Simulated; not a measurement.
Here is the system:

```yaml
crystal:
  lattice:
    - [3.20937, 0.00000, 0.00000]
    - [0.00000, 3.20937, 0.00000]
    - [1.60469, -1.60469, 2.30348]
  atoms:
    - { symbol: N, position: [0.00000, 0.00000, 0.00000] }
    - { symbol: Zr, position: [0.50000, 0.50000, 0.00000] }
```

No spin polarisation.

All numbers come from r2SCAN/PAW, spin-orbit coupling left out. k-mesh 22×22×22 (Γ-centred); smearing 0.1 eV (Fermi–Dirac).

Task: Estimate the space group.

Result: I4/mmm (No. 139).

Task: Predict the pressure (mean of the normal stresses, compression positive).

Result: 4.6 GPa.

Task: What is the computed band gap?

Result: Zero.

The cells carry an imposed strain or load. No phonon test of stability was made. The final runs are not spin-polarised. The cell was made from ZrN in the rock salt structure (space group Fm-3m, No. 225) by this change: biaxial strain −1.04 %, plane normal [001], relaxed out of plane.
